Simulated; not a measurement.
Starting geometry of a relaxation of a model of amorphous Si36N48, as a machine-learned potential (CHGNet) left it. It is a model cell: composition and starting density were chosen by hand, and all elements were melted together.

```
N4Si3
1.0
   10.09397     0.00000     0.00000
    0.00000    10.09397     0.00000
    0.00000     0.00000    10.09397
Si N
36 48
Cartesian
  7.67897   9.32299   6.45361
  8.78589   2.41010   9.40253
  1.21559   4.12488   4.30283
  2.59009   8.71350   6.46329
  7.21428   7.70867   1.03227
  9.93343   8.13583   2.10489
  4.04191   7.98800   1.45413
  9.80782   1.76757   6.02738
  1.31024  10.03398   3.92266
  6.94978   0.28856   8.97194
  5.48941   7.61667   5.80499
  0.87346   0.52388   0.96256
  5.86512   2.52054   0.69262
  5.03411   0.61297   6.35496
  9.56227   3.28203   1.62417
  1.27608   5.56937   1.40853
  7.24646   2.56796   6.87806
  3.30813   0.78751   1.28410
  4.17957   3.58933   4.80738
  5.58119   5.21841   7.31255
  4.06154   3.97943   1.52056
  6.18966   0.08689   1.96674
  2.99408   5.82058   6.32024
  7.72707   6.96273   4.10647
  8.48187   3.83522   4.48442
  4.92660   6.18243   3.11015
  5.96975   5.67530   0.10030
  7.95831   5.67350   6.68678
  0.81177   6.59308   8.25556
  2.76766   1.58202   5.60518
  3.25171   5.99503   9.38822
  8.98241   5.56202   9.52915
  7.20563   1.94086   3.46532
  8.57089   9.61628   4.23767
  2.08738   7.13074   3.84551
  1.83144   8.81080   9.59630
  3.78368   7.40669   6.27880
  2.87920   5.07270   0.78712
  6.12205   1.34509   7.50219
  8.24981   8.20601   5.16576
  5.91703   9.27551   5.95434
  8.39316   3.12768   2.88631
  5.54241   6.91925   1.39882
  4.34987   4.70843   6.17004
  4.87162   5.66701   8.86128
  0.46505   6.13949  10.00603
  1.95052   8.61617   4.77424
  7.86703   9.30894   8.10222
  5.69385   4.20332   0.85948
  2.30356   0.33816  10.00979
  4.49593   4.46329   3.23850
  2.27497   5.67770   7.93644
  8.93943   3.96593   0.07274
  0.76254   4.18924   2.46110
  1.92964   0.70625   2.43149
  4.03182   2.33842   0.88873
  4.48674   9.64725   1.75265
  7.01260   4.24813   7.31115
  9.97947   3.37465   5.18819
  9.93593   9.45962   3.24798
  5.97851   6.92727   4.21129
  3.55403   7.17970   2.91535
  7.52791   6.39748  10.00817
  4.48943   1.84185   5.15621
  1.89637   5.72294   4.90262
  8.32062   5.51284   4.91383
  2.51883   3.15728   4.81003
  8.26217   7.47495   2.42253
  7.19326   2.78092   5.05545
  1.45378   8.27409   7.92641
  7.14349   1.83159   9.77718
  3.32998   0.20477   6.67582
  3.11623   7.66600  10.08911
  7.25744   0.17117   3.36839
  6.08207   1.79232   2.19024
  8.68050   0.51111   5.63401
  8.91846   2.25066   7.60543
  6.89340   9.36453   0.55515
  0.37843   8.95462   0.63486
  1.16186   0.97343   5.34201
  9.30904   5.95207   7.80234
  0.97871   6.90186   2.52084
  9.86053   1.80597   0.66079
  6.48331   6.61661   6.81844
```

Method: PBE, scalar-relativistic without spin-orbit coupling (plane waves to 420 eV, PAW). Sampling: the zone centre alone; Fermi-Dirac width 0.02 eV; no spin polarisation. The cell may change its volume, not its shape.

Cut-offs for bonds: Si-Si 2.60 Å, Si-N 2.12 Å, N-N 1.70 Å. Two cations that share two anions don't count as bonded, nor two that share one unless they lie closer than Si-Si 2.38 Å.

Task: What does the relaxation do?

Result: The energy falls by 12 meV/atom in 8 steps, and the largest force component goes from 0.96 to 0.006 eV/Å. The run converged. The volume changes by -3.6 %, to 991.6 Å³ (the energy change holds a step of up to some meV/atom where a fresh plane-wave basis is taken at the new cell). Stress components of up to 6.8 GPa stay. Mean coordination at one set of cut-offs (metal atoms count anions alone where O, N, F or Cl are present): Si 4.00 to 4.00, N 3.00 to 3.00. A later run seeded with moments lost them.

Task: Which 12 atoms move most, and how (Å, apart from the cell's own change and a common shift)?

Result: 
| atom | dx | dy | dz |
|---|---|---|---|
| N48 | 0.11 | -0.08 | 0.07 |
| N74 | -0.10 | -0.07 | 0.09 |
| Si10 | 0.10 | -0.08 | 0.06 |
| N60 | -0.04 | 0.08 | -0.08 |
| N58 | 0.05 | 0.00 | 0.09 |
| N40 | 0.07 | -0.04 | 0.05 |
| N42 | 0.01 | -0.07 | 0.04 |
| N77 | 0.07 | -0.01 | 0.03 |
| Si19 | 0.07 | -0.02 | -0.04 |
| Si33 | -0.04 | -0.05 | 0.05 |
| N56 | 0.01 | 0.00 | -0.08 |
| N41 | 0.04 | -0.02 | 0.06 |
